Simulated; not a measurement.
# Effective masses and thermopower of ZnSe under load (space group Imm2)

Input:

```yaml
crystal:
  lattice:
    - [0.03586, 2.86983, 2.78851]
    - [2.86983, 0.03586, 2.78851]
    - [2.90569, 2.90569, 0.00000]
  atoms:
    - { symbol: Zn, position: [0.99792, 0.99792, 0.00208] }
    - { symbol: Se, position: [0.75208, 0.75208, 0.74792] }
```

These are r2SCAN with spin-orbit coupling, rigid bands (plane waves, PAW) values and carry that method's errors. Condition of this run: uniaxial stress along [110] of -2 GPa (compression positive) (the target of the relaxation). Geometry: cell and atoms relaxed with r2SCAN, then loaded as said.

```yaml
band_gap: 1.65 eV
electron conductivity mass (300 K, dilute): 0.131 mₑ
hole conductivity mass (300 K, dilute): 0.64 (x), 0.64 (y), 0.53 (z) mₑ
effective density of states N_c (300 K): 1.2e18 cm⁻³
effective density of states N_v (300 K): 1.1e19 cm⁻³
density_of_states_mass_electrons: 0.129 mₑ
density_of_states_mass_holes: 0.56 mₑ
Seebeck coefficient, n-type 1e19 cm⁻³, 300 K: -81 μV/K
Seebeck coefficient, p-type 1e19 cm⁻³, 300 K: 261 μV/K
best p-type power factor at 300 K for τ = 10 fs (best axis; densities from 1e16 to 1e21 cm⁻³ tried, whether or not they can be reached): 7.0 μW/(cm·K²) at 3e20 cm⁻³
```

The hole masses are given along the cubic axes x, y and z, which aren't all principal axes here: the hole conductivity has a large xy component, so holes are heavier along the pulled [110] direction than along [1-10].

Rigid bands; masses and Seebeck coefficients take one relaxation time τ for all states and one kind of carrier; polarons and phonon drag are left out.

This is ordinary zinc-blende ZnSe (space group No. 216 without load); the tension along [110] lowers its symmetry to Imm2. It is not a separate polymorph.
